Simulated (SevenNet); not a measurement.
## Rock-salt FeO

Method: the machine-learned potential SevenNet-0 (trained on PBE and PBE+U data).

Cell (relaxed at this level):

```cif
data_Fe4O4
_chemical_formula_sum 'Fe4 O4'
_space_group_name_H-M_alt 'Fm-3m'
_space_group_IT_number 225
_space_group_name_Hall '-F 4 2 3'
_cell_length_a 4.38272
_cell_length_b 4.38272
_cell_length_c 4.38272
_cell_angle_alpha 90.000
_cell_angle_beta 90.000
_cell_angle_gamma 90.000
loop_
_atom_site_label
_atom_site_type_symbol
_atom_site_symmetry_multiplicity
_atom_site_Wyckoff_symbol
_atom_site_fract_x
_atom_site_fract_y
_atom_site_fract_z
_atom_site_occupancy
Fe1 Fe 4 a 0.00000 0.00000 0.00000 1
O1 O 4 b 0.50000 0.50000 0.50000 1
```
(The calculation used a cell of 2 atoms; values per cell refer to that cell.)

| Quantity | Value |
|---|---|
| volume per atom | 10.52 Å³/atom |
| lattice parameter a (pseudo-cubic) | 4.383 Å |

Measured, for comparison: equilibrium volume per atom 10.18 Å³/atom, lattice constant a 4.334 Å (temperature not stated, extrapolated to stoichiometric FeO, cubic cell; as tabulated in Kolorenč and Mitas (2008), arXiv:0712.3610). Computed (rounded) less measured: equilibrium volume per atom +3.3 %, lattice constant a +1.1 %.

A machine-learned potential is trained on density-functional data: it inherits that level's misses and adds fitting errors of its own.

Note: the model gives imaginary modes for this phase (in the spectrum interpolated from a supercell); the model's elastic tensor is not positive definite here.
